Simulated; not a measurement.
Start of a relaxation of (AlP)12/(BeTe)6 zinc blende (110) superlattice on BeTe:

```
CELL_PARAMETERS angstrom
      4.00514     0.00000     0.00000
      0.00000     5.66318     0.00000
      0.00000     0.00000    34.96362
ATOMIC_POSITIONS crystal
  Al 0.00000 0.00000 0.00000
  P  0.50000 0.25000 0.00000
  Al 0.50000 0.50000 0.05470
  P  0.00000 0.75000 0.05470
  Al 0.00000 0.00000 0.10939
  P  0.50000 0.25000 0.10939
  Al 0.50000 0.50000 0.16409
  P  0.00000 0.75000 0.16409
  Al 0.00000 0.00000 0.21878
  P  0.50000 0.25000 0.21878
  Al 0.50000 0.50000 0.27348
  P  0.00000 0.75000 0.27348
  Al 0.00000 0.00000 0.32817
  P  0.50000 0.25000 0.32817
  Al 0.50000 0.50000 0.38287
  P  0.00000 0.75000 0.38287
  Al 0.00000 0.00000 0.43756
  P  0.50000 0.25000 0.43756
  Al 0.50000 0.50000 0.49226
  P  0.00000 0.75000 0.49226
  Al 0.00000 0.00000 0.54695
  P  0.50000 0.25000 0.54695
  Al 0.50000 0.50000 0.60165
  P  0.00000 0.75000 0.60165
  Be 0.00000 0.00000 0.65764
  Te 0.50000 0.25000 0.65764
  Be 0.50000 0.50000 0.71491
  Te 0.00000 0.75000 0.71491
  Be 0.00000 0.00000 0.77219
  Te 0.50000 0.25000 0.77219
  Be 0.50000 0.50000 0.82946
  Te 0.00000 0.75000 0.82946
  Be 0.00000 0.00000 0.88674
  Te 0.50000 0.25000 0.88674
  Be 0.50000 0.50000 0.94401
  Te 0.00000 0.75000 0.94401
```

Computed with PBE (plane waves to 420 eV, PAW). Scalar-relativistic, without spin–orbit coupling. Its k-point mesh 6×4×1, Fermi–Dirac width 0.01 eV.

Held fixed: cell quantities a, b, angles; free forces relaxed under 0.02 eV/Å.

What does it relax into, and how much energy is released?

The energy falls by 1.068 eV, and the end has space group Pmn2_1, which the start had and the run cannot lower.

```
CELL_PARAMETERS angstrom
      4.00514     0.00000     0.00000
      0.00000     5.66318     0.00000
      0.00000     0.00000    35.01277
ATOMIC_POSITIONS crystal
  Al 0.00000 0.02528 0.00241
  P  0.50000 0.26141 0.99828
  Al 0.50000 0.51206 0.05365
  P  0.00000 0.75657 0.05491
  Al 0.00000 0.01256 0.10948
  P  0.50000 0.25766 0.10882
  Al 0.50000 0.51217 0.16376
  P  0.00000 0.75686 0.16409
  Al 0.00000 0.01209 0.21878
  P  0.50000 0.25687 0.21858
  Al 0.50000 0.51199 0.27338
  P  0.00000 0.75675 0.27352
  Al 0.00000 0.01199 0.32827
  P  0.50000 0.25675 0.32813
  Al 0.50000 0.51209 0.38287
  P  0.00000 0.75687 0.38307
  Al 0.00000 0.01217 0.43789
  P  0.50000 0.25686 0.43756
  Al 0.50000 0.51256 0.49217
  P  0.00000 0.75766 0.49283
  Al 0.00000 0.01206 0.54800
  P  0.50000 0.25657 0.54674
  Al 0.50000 0.52528 0.59924
  P  0.00000 0.76141 0.60337
  Be 0.00000 0.97003 0.65483
  Te 0.50000 0.22649 0.65926
  Be 0.50000 0.48073 0.71583
  Te 0.00000 0.73061 0.71435
  Be 0.00000 0.98004 0.77172
  Te 0.50000 0.22984 0.77269
  Be 0.50000 0.48004 0.82993
  Te 0.00000 0.72984 0.82896
  Be 0.00000 0.98073 0.88582
  Te 0.50000 0.23061 0.88730
  Be 0.50000 0.47003 0.94682
  Te 0.00000 0.72649 0.94239
```
